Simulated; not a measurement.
Step 1 of the relaxation of Be interstitial in zinc-blende GaSb, charge 0: positions (Å) and forces (eV/Å). Computed with PBE, PAW (plane waves to 420 eV). 2×2×2 shifted k-points, no spin polarisation. The relaxation began from host sites, with small random moves. Other starts of this defect can end lower.

```
65
Lattice="12.4252 0.0000 0.0000 0.0000 0.0000 -12.4252 0.0000 12.4252 0.0000" Properties=species:S:1:pos:R:3:forces:R:3 pbc="T T T"
Ga    -0.0042     0.0079     0.0003   -0.0187   -0.1191    0.0216
Ga     0.0126     3.0485    -3.1163   -0.1194    0.3645   -0.0192
Ga     3.0741     3.0565     0.0091    0.2274    0.3952   -0.0165
Ga     3.1394    -0.0387    -3.0745   -0.0605    0.0376   -0.1791
Sb     1.5317     4.7129    -1.5364    0.4814   -0.7326   -0.4986
Sb     1.5614     1.5103    -4.7006    0.3917    0.2616    0.6120
Sb     4.7181     1.5405    -1.5549   -0.6385    0.2385   -0.0754
Sb     4.6079     4.6850    -4.6764    0.0644   -0.5629    0.3062
Ga    -0.0019     6.2102    -0.0084   -0.3355    0.3547    0.3503
Ga    -0.0034     9.3122    -3.1113    0.0259    0.0036   -0.0354
Ga     3.1007     9.3121    -0.0014   -0.0387    0.0465    0.0105
Ga     3.1536     6.2393    -3.0807   -0.4655    0.0876   -0.1779
Sb     1.5507    10.8762    -1.5608   -0.1031   -0.0743    0.1731
Sb     1.5518     7.7655    -4.6683    0.0787   -0.0351    0.0851
Sb     4.6513     7.7639    -1.5564    0.2787    0.1890    0.1802
Sb     4.6683    10.8738    -4.6598    0.0042   -0.0543   -0.0865
Ga     0.0072     0.0006    -6.2073   -0.3991   -0.3486   -0.3030
Ga    -0.0001     3.1016    -9.3112   -0.0351    0.0542   -0.0325
Ga     3.0907     3.0598    -6.2471   -0.0604    0.3253   -0.0566
Ga     3.1089     0.0076    -9.3230   -0.0257   -0.1068    0.0285
Sb     1.5489     4.6670    -7.7683    0.0174   -0.0589   -0.0159
Sb     1.5471     1.5472   -10.8749   -0.1441   -0.1369    0.1349
Sb     4.6560     1.5595    -7.7604    0.1665   -0.1996   -0.1202
Sb     4.6640     4.6671   -10.8709   -0.0880   -0.1751   -0.1116
Ga     0.0071     6.2091    -6.2169   -0.0769    0.0106    0.0560
Ga     0.0001     9.3174    -9.3278   -0.0102    0.0059    0.0185
Ga     3.1077     9.3276    -6.2145   -0.0119   -0.0476   -0.0162
Ga     3.1150     6.2105    -9.3180    0.0012    0.0357    0.0128
Sb     1.5457    10.8746    -7.7614    0.1032   -0.0004   -0.1111
Sb     1.5578     7.7581   -10.8728    0.0016    0.0199    0.0128
Sb     4.6677     7.7645    -7.7623   -0.1138    0.0363    0.0054
Sb     4.6584    10.8652   -10.8778   -0.0674    0.0022    0.0631
Ga     6.2084    -0.0044     0.0066    0.3519   -0.2804    0.3125
Ga     6.2223     3.1274    -3.0510    0.1205    0.0917   -0.5496
Ga     9.3216     3.1142    -0.0035    0.0549   -0.0155    0.0860
Ga     9.3123    -0.0045    -3.1023   -0.0004   -0.0041   -0.0258
Sb     7.7694     4.6589    -1.5450    0.0768    0.2332    0.0829
Sb     7.7586     1.5567    -4.6553   -0.0857    0.0018    0.0273
Sb    10.8721     1.5460    -1.5477   -0.0482   -0.0462    0.0214
Sb    10.8673     4.6670    -4.6583    0.1379   -0.1323   -0.0104
Ga     6.2058     6.2124    -0.0058    0.0341    0.0049    0.0360
Ga     6.2076     9.3228    -3.1127    0.0599   -0.0222    0.0700
Ga     9.3110     9.3228    -0.0016    0.0239   -0.0510    0.0538
Ga     9.3202     6.2200    -3.1113   -0.0267   -0.0163    0.0215
Sb     7.7630    10.8694    -1.5450   -0.0369    0.0068   -0.1009
Sb     7.7651     7.7728    -4.6539    0.0213    0.0015    0.0090
Sb    10.8663     7.7717    -1.5567    0.0069    0.0011    0.0153
Sb    10.8736    10.8710    -4.6507   -0.0268    0.0246   -0.0029
Ga     6.2049    -0.0047    -6.2133    0.0848    0.0605    0.0181
Ga     6.2067     3.0999    -9.3166    0.0675    0.1341   -0.0086
Ga     9.3197     3.0978    -6.2097   -0.0393    0.1225    0.0021
Ga     9.3178    -0.0063    -9.3126   -0.0082    0.0490   -0.0290
Sb     7.7677     4.6681    -7.7674   -0.0242   -0.1807    0.0356
Sb     7.7658     1.5620   -10.8736    0.0313   -0.0351    0.0356
Sb    10.8705     1.5541    -7.7569    0.0208   -0.0117   -0.0498
Sb    10.8790     4.6651   -10.8707   -0.0639   -0.0700    0.0309
Ga     6.2195     6.2161    -6.2079    0.1877    0.1632   -0.1768
Ga     6.2106     9.3103    -9.3171    0.0905    0.0496   -0.0120
Ga     9.3276     9.3167    -6.2138   -0.0009    0.0138    0.0037
Ga     9.3129     6.2143    -9.3124    0.0714    0.0440   -0.0455
Sb     7.7698    10.8750    -7.7583   -0.0667   -0.0607   -0.0395
Sb     7.7640     7.7588   -10.8775   -0.0098    0.0367    0.0105
Sb    10.8810     7.7659    -7.7646   -0.0295   -0.0123   -0.0313
Sb    10.8633    10.8699   -10.8717    0.0591    0.0211   -0.0276
Be     3.1401     3.0567    -3.1049   -0.0641    0.0620    0.0223
```

The cell's energy here lies 0.26 eV above the relaxed end, reached after 4 steps.
